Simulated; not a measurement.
Zincblende AlN (metastable; the stable phase is wurtzite) under load, which lowers its symmetry to space group I-4m2, r2SCAN with spin-orbit coupling, rigid bands. Condition of this run: biaxial stress in (001) of -9 GPa (compression positive) (the target of the relaxation). Band gap 3.50 eV, N_c = 6.50e18 cm⁻³ and N_v = 3.10e19 cm⁻³ at 300 K, conductivity masses along x (a = (0.00, 2.28, 2.08) Å; b = (2.28, 0.00, 2.08) Å; c = (2.28, 2.28, 0.00) Å) of 0.381 mₑ (electrons) and 1.59 mₑ (holes). Take k_BT = 0.02585 eV.

Q: What thermal injection velocity √(2k_BT/πm) limits a ballistic channel along the direction named?

A: 8.72e6 cm/s for electrons and 4.27e6 cm/s for holes, a ratio of √(m_h/m_e) = 2.04, for dilute carriers.

Q: A film of it is 8 nm thick, with its normal along the direction named. Estimate the confinement energies in an infinite well.

A: ħ²π²/(2m t²) = 0.376 eV·nm²/(m/mₑ × t²) gives 15.4 meV for electrons and 3.70 meV for holes, so the gap would widen to about 3.52 eV. Finite barriers and nonparabolic bands lower this, and with several valleys or bands the heaviest mass along the normal sets the lowest level, not this average.

Q: Find the intrinsic carrier density and the intrinsic Fermi level.

A: n_i = √(N_c N_v) exp(−E_g/2k_BT) = 1.42e19 × exp(−67.69) = 5.7e-11 cm⁻³. The level lies (k_BT/2) ln(N_v/N_c) = 20 meV from mid-gap (positive towards the conduction band). Each 0.1 eV added to the gap lowers n_i by a factor of 6.9.

Rigid bands with the computed gap; masses take one relaxation time for all states. Geometry: cell and atoms relaxed with PBEsol.
